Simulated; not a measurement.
Worked example: self-consistent single point of Cs (Fm-3m, 1 atom in the cell) in the unnamed code.

Method: PBE, PAW files (plane waves; the unnamed code).

The change in words: lattice scaled by 0.98. Reference geometry:
```yaml
crystal:
  lattice:
    - [0.00000, 3.94834, 3.94834]
    - [3.94834, 0.00000, 3.94834]
    - [3.94834, 3.94834, 0.00000]
  atoms:
    - { symbol: Cs, position: [0.00000, 0.00000, 0.00000] }
```

Reference input (self-consistent single point, DFT, PBE, plane waves, PAW files): kpoints.mp_grid.grid = 10 10 10; hamiltonian.xc = pbe; hamiltonian.pseudopotentials = {kind: paw} (the program's default PAW files); scf.occupations.method = gaussian; scf.occupations.width = 0.272 eV. This run's input differs from it in these lines:

```diff
@@ -3,5 +3,5 @@
   lattice:
-    - [0.000000, 3.948335, 3.948335]
-    - [3.948335, 0.000000, 3.948335]
-    - [3.948335, 3.948335, 0.000000]
+    - [0.000000, 3.869368, 3.869368]
+    - [3.869368, 0.000000, 3.869368]
+    - [3.869368, 3.869368, 0.000000]
   atoms:
```

The program printed (abridged):

```
SCF iter   1: F=—  HF=-5670.941983 eV  |F-HF|=—  |Δ(HF+E_count)|=         —  Δρ=6.32e-3  dr2=3.54e-2  ethr=3.10e-3  ⟨swp⟩=5.1  Hψ=3022  notcnv=0
all-band conjugate gradients solve this SCF's bands
preconditioner: auto → Kerker (q_TF=auto, 1.782 Å⁻¹)
SCF iter   2: F=—  HF=-5670.933841 eV  |F-HF|=—  |Δ(HF+E_count)|=   8.14e-3  Δρ=3.49e-3  dr2=1.49e-2  ethr=3.94e-4  ⟨swp⟩=1.0  Hψ=799  notcnv=0
SCF iter   3: F=—  HF=-5670.929408 eV  |F-HF|=—  |Δ(HF+E_count)|=   4.43e-3  Δρ=6.98e-4  dr2=1.14e-3  ethr=1.66e-4  ⟨swp⟩=2.5  Hψ=616  notcnv=0
SCF iter   4: F=—  HF=-5670.929646 eV  |F-HF|=—  |Δ(HF+E_count)|=   2.38e-4  Δρ=1.70e-4  dr2=4.53e-5  ethr=1.27e-5  ⟨swp⟩=2.0  Hψ=610  notcnv=0
SCF iter   5: F=—  HF=-5670.929660 eV  |F-HF|=—  |Δ(HF+E_count)|=   1.36e-5  Δρ=4.59e-5  dr2=6.74e-6  ethr=5.03e-7  ⟨swp⟩=2.0  Hψ=604  notcnv=0
SCF iter   6: F=—  HF=-5670.929662 eV  |F-HF|=—  |Δ(HF+E_count)|=   2.44e-6  Δρ=1.91e-5  dr2=1.34e-6  ethr=7.49e-8  ⟨swp⟩=2.0  Hψ=527  notcnv=0
SCF iter   7: F=-5670.929664 eV  HF=-5670.929664 eV  |F-HF|=5.42e-8  |Δ(HF+E_count)|=   1.13e-6  Δρ=4.56e-6  dr2=4.44e-8  ethr=1.11e-9  ⟨swp⟩=5.0  Hψ=2386  notcnv=0
SCF 1 converged in 7 iterations: F = -5670.929664 eV  dr2 = 4.44e-8
Free energy (F): -5670.929664 eV
Internal energy: -5670.883762 eV  (E = F + TS)
E sigma→0 (E₀):  -5670.906713 eV
Entropy (-TS):   -0.045902 eV (-45.902 meV/atom)
Fermi energy:    2.202287 eV
--- Forces (eV/Å), atoms counted from 1 ---
  atom   1  Cs    -0.00000000    -0.00000000     0.00000000
--- Stress (GPa, compression-positive) ---
        0.025223       0.000000      -0.000000
       -0.000000       0.025223      -0.000000
       -0.000000       0.000000       0.025223
  P = ⅓ Tr σ = 0.0252 GPa (0.252 kbar)
  The stress holds the Pulay correction. Without it, at fixed plane waves, as pw.x and ABINIT print it: P = 0.0251 GPa
```

The run converged in 7 iterations. Against the reference run the free energy goes down by 1.4 meV/atom and the pressure goes from -0.08 to 0.03 GPa.

The starting cell comes from a database of computed structures (which also holds hypothetical and non-ambient phases and stackings), without a prior relaxation at this level. For this run, on top of that: lattice scaled by 0.98. The unnamed code's pressure includes its estimate of the finite-basis (Pulay) stress.

Keys are those of the unnamed code.
